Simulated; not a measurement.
TiN (rock salt, Fm-3m); conventional cell a = b = c = 4.172 Å, α = β = γ = 90.00°.

### Question
By how much do the lattice constants and the volume change from 300 K to 475 K (quasi-harmonic approximation, DFT at the LDA level), and how far does the bulk modulus soften?

### Answer
a by 0.13 %, the volume by 0.40 %; B_T goes from 305 to 298 GPa. No phase change or melting is allowed for: the numbers belong to this structure as given.

The PAW data sets were generated under PBE and serve the other functionals too.
